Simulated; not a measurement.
**Short convergence ladders for CoPtO2 (R3m, 4 atoms in the cell)**

```yaml
crystal:
  lattice:
    - [1.40521, 0.81130, 5.90969]
    - [-1.40521, 0.81130, 5.90969]
    - [0.00000, -1.62260, 5.90969]
  atoms:
    - { symbol: Co, position: [0.50282, 0.50282, 0.50282] }
    - { symbol: Pt, position: [0.00000, 0.00000, 0.00000] }
    - { symbol: O, position: [0.88776, 0.88776, 0.88776] }
    - { symbol: O, position: [0.11224, 0.11224, 0.11224] }
```

Base method: PBE (plane waves, PAW).

Base settings: basis.ecutwfc = 420 eV; kpoints.mp_grid.grid = 14 14 14; hamiltonian.xc = pbe; hamiltonian.pseudopotentials = {kind: paw} (the program's default PAW files); scf.occupations.method = gaussian; scf.occupations.width = 0.1 eV.

The count of work is k-points × plane waves × bands × iterations; it is no time. Core times come from one kind of shared machine, to one figure; runs under 30 s give none.

**The k-point mesh at a smearing width of 0.02 eV**

In this ladder: scf.occupations.width = 0.02 eV.

Only quantities that move along the ladder and can be compared are tabulated.

```csv
kpoints.mp_grid.grid,free energy less the last step's (meV/atom),pressure (GPa),largest difference of a force vector from the last step's (eV/Å),count of work / last
5 5 5,66.33,11.78,0.144,0.0042
6 6 6,-23.37,9.97,0.038,0.0071
7 7 7,22.90,11.46,0.157,0.013
8 8 8,2.55,10.37,0.040,0.014
10 10 10,9.97,10.65,0.065,0.026
12 12 12,5.75,10.77,0.057,0.049
15 15 15,2.87,10.58,0.013,0.089
22 22 22,0.59,10.55,0.010,0.26
32 32 32,0.00,10.53,0.000,1.0
```

Coarsest kpoints.mp_grid.grid that holds the pressure within 0.2 GPa of the last step, with all finer ones: 15 15 15, at 0.089 of the last step's count of work; the step before is off by 0.24 GPa.

Coarsest kpoints.mp_grid.grid that holds the free energy within 2 meV/atom of the last step, with all finer ones: 22 22 22, at 0.26 of the last step's count of work; the step before is off by 2.9 meV/atom.

Coarsest kpoints.mp_grid.grid that holds the forces within 0.02 eV/Å: not settled: the last two steps still differ by 0.010 eV/Å, over half the tolerance, so the ladder does not show it.

**The width of Fermi-Dirac smearing**

In this ladder: kpoints.mp_grid.grid = 23 23 23; scf.occupations.method = fermi_dirac.

Narrow widths need finer meshes than wide ones, so the last steps can hold mesh noise.

Only quantities that move along the ladder and can be compared are tabulated; pressure and forces are left out, as mesh noise rules them at narrow widths.

| scf.occupations.width | free energy less the last step's (meV/atom) | energy extrapolated to zero width less the last step's (meV/atom) | core time / last (rough) |
|---|---|---|---|
| 1 eV | -963.36 | 26.52 | 1 |
| 0.5 eV | -194.85 | 56.63 | 2 |
| 0.3 eV | -47.02 | 21.64 | 1 |
| 0.2 eV | -14.07 | 6.13 | 1 |
| 0.1 eV | -1.95 | 0.42 | 1 |
| 0.05 eV | 0.00 | 0.00 | 1 |

Widest scf.occupations.width that holds the free energy within 5 meV/atom of the last step, with all finer ones: 0.1 eV; the step before is off by 14 meV/atom.

Widest scf.occupations.width that holds the energy extrapolated to zero width within 1 meV/atom of the last step, with all finer ones: 0.1 eV; the step before is off by 6.1 meV/atom.

The extrapolation to zero width removes most of the smearing's effect on the energy.

**The mesh under tetrahedron occupations**

In this ladder: scf.occupations.method = tetrahedron; scf.occupations.width = default.

Only quantities that move along the ladder and can be compared are tabulated.

```tsv
kpoints.mp_grid.grid	free energy less the last step's (meV/atom)	pressure (GPa)	largest difference of a force vector from the last step's (eV/Å)	count of work / last	core time / last (rough)
6 6 6	-16.07	10.27	0.046	0.011	–
7 7 7	16.29	11.54	0.115	0.015	–
9 9 9	-2.11	10.84	0.038	0.028	–
11 11 11	-3.02	10.52	0.009	0.044	–
13 13 13	0.20	10.47	0.007	0.077	–
16 16 16	-0.88	10.56	0.006	0.12	0.10
20 20 20	0.29	10.53	0.002	0.26	0.3
32 32 32	0.00	10.53	0.000	1.0	1
```

Coarsest kpoints.mp_grid.grid that holds the free energy within 1 meV/atom of the last step, with all finer ones: 13 13 13, at 0.077 of the last step's count of work; the step before is off by 3.0 meV/atom.

Coarsest kpoints.mp_grid.grid that holds the pressure within 0.5 GPa of the last step, with all finer ones: 9 9 9, at 0.028 of the last step's count of work; the step before is off by 1.0 GPa.

On the base run: the starting cell comes from a database of computed structures (which also holds hypothetical and non-ambient phases and stackings), without a prior relaxation at this level. Its lattice was rescaled by up to half a per cent. One atom was moved a little off its site on purpose. Spin polarisation is off; with an odd number of electrons in the cell that forces a metal, and a magnetic state may lie lower. In the base run, with a pressure of about 11 GPa the cell is away from its equilibrium volume at this level. In the base run, forces exceed 1 eV/Å. The program's pressure includes its estimate of the finite-basis (Pulay) stress.

Left out of this page: 2 runs of the series outside the window shown, repeating another row's setting, or not comparable.

Keys are those of the program.
